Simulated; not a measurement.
# ZnS, response to strain

Start from ZnS in the wurtzite structure (space group P6_3mc, No. 186; a = 3.782 Å, c = 6.208 Å).

Strains are applied to the cell and any free atomic positions relax.

The values are results of PBEsol, scalar-relativistic without spin-orbit coupling, not measurements.

```
isotropic strain (%)  band gap (eV)
--------------------  -------------
0                              2.15
0.6                            2.08
1.2                               ?
1.8                            1.92
2.4                            1.85
3                              1.77
```

Question: Fit E_g = E₀ + Dε (ε in %) to the rows shown and predict the withheld row.

Answer: Least squares on the printed values gives E₀ = 2.15 eV, D = -127 meV per % of strain (largest residual 0.00 eV); this predicts 2.00 eV, and the run gives 2.00 eV, in agreement.

No phonon test of stability was made.
